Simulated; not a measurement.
Base system: Bi2Se3 in the Bi2Te3 type structure (space group R-3m, No. 166; a = 4.144 Å, c = 28.448 Å (hexagonal axes)).

The other end (x = 1) is Bi2Te3 (space group R-3m, No. 166): 33.65 Å³/atom, gap 0.26 eV.

All numbers come from PBE-D3(BJ), PAW, 420 eV (no SOC).

Before the change:

The band gap comes out as 0.16 eV. The valence-band top at Γ is 0.00, -1.25, -1.25 eV and the shortest interatomic distance is 2.863 Å.

Perturbation: Te replaces 66.7 % of the Se, ordered in a cell of 10 atoms (starting symmetry P2/m) and fully relaxed. This ordering is hypothetical: Te fills the middle layer of each quintuple layer, and Se and Te share the outer layers. Known Bi2Te2Se has Se in the middle layer instead.

Tabulated Pauling electronegativity and covalent radius: Se 2.55, 1.20 Å; Te 2.10, 1.38 Å.

Starting cell:

```
CELL_PARAMETERS angstrom
     -2.15744    -3.73680     0.00000
     -6.47233     3.73680     0.00000
      2.15744    -1.24560    -9.87297
ATOMIC_POSITIONS crystal
  Bi 0.00000 0.59913 0.79738
  Bi 0.50000 0.09913 0.79738
  Bi 0.00000 0.40087 0.20262
  Bi 0.50000 0.90087 0.20262
  Te 0.00000 0.00000 0.00000
  Te 0.50000 0.50000 0.00000
  Se 0.00000 0.78948 0.36843
  Te 0.50000 0.28948 0.36843
  Se 0.00000 0.21052 0.63157
  Te 0.50000 0.71052 0.63157
```

What does the calculation give for the mixing energy after the change?

The mixing energy comes out as +18 meV/atom. It holds for this ordering only and doesn't show that Bi2Te2Se with Se in the middle layer is unstable.

Estimate the effect on the band gap.

The band gap increases by 0.15 eV to 0.31 eV.

How does this affect the deviation of the volume from the linear?

The deviation of the volume from the linear (Vegard-type) interpolation is +0.2 %.

Predict the new valence-band top at Γ.

The valence-band top at Γ (three highest levels, from the VBM) changes from 0.00, -1.25, -1.25 eV to 0.00, -0.79, -0.86 eV. The 10-atom cell is twice the primitive cell, so its levels at Γ include ones folded in from the zone boundary, and the change needn't be a shift of the same states.

What happens to the shortest interatomic distance?

The shortest interatomic distance rises by 0.021 Å to 2.884 Å.

Each cell is one ordered arrangement of few atoms, which overstates ordering effects compared with a random alloy. With Bi and Te present, leaving out spin-orbit coupling can change the band edges. No phonon test of stability was made. The zero or small gap of Bi2Se3 and Bi2Te3 can change with the level of theory.
